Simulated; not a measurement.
Base system: Ge in the diamond structure (space group Fd-3m, No. 227; a = 5.762 Å). Axes: x, y, z lie along the cube axes.

Structures relaxed with PBE (plane waves to 420 eV, PAW, no spin-orbit coupling).

Base:

Simulated powder pattern, Cu Kα1, λ = 1.54056 Å (kinematic, ideal powder, no thermal factors, no anomalous dispersion; the 8 strongest lines at most, above 2 %, up to 2θ = 90°):

| 2θ (°) | I/Imax (%) | hkl |
|---|---|---|
| 26.78 | 100 | (111) |
| 44.44 | 75 | (220) |
| 52.64 | 46 | (311) |
| 64.66 | 12 | (400) |
| 71.29 | 18 | (331) |
| 81.83 | 24 | (422) |
| 88.00 | 14 | (333) |

After one change:

Simulated powder pattern, Cu Kα1, λ = 1.54056 Å (kinematic, ideal powder, no thermal factors, no anomalous dispersion; the 8 strongest lines at most, above 2 %, up to 2θ = 90°):

```tsv
2θ (°)	I/Imax (%)
27.09	100
44.64	51
45.64	24
52.11	16
53.88	29
71.74	12
81.55	8.4
83.69	16
```

Which change produced these results?
A. biaxial strain −0.50 %, plane normal [001], relaxed out of plane
B. biaxial strain −2.50 %, plane normal [001], relaxed out of plane
C. biaxial strain −2.00 %, plane normal [001], relaxed out of plane
D. biaxial strain −1.50 %, plane normal [001], relaxed out of plane

B, biaxial strain −2.50 %, plane normal [001], relaxed out of plane. Its volume per atom is 23.13 Å³ against 23.91 Å³, and its space group is I4_1/amd (No. 141).

Whether these cells are dynamically stable was not tested.

The program is an electronic-structure code.
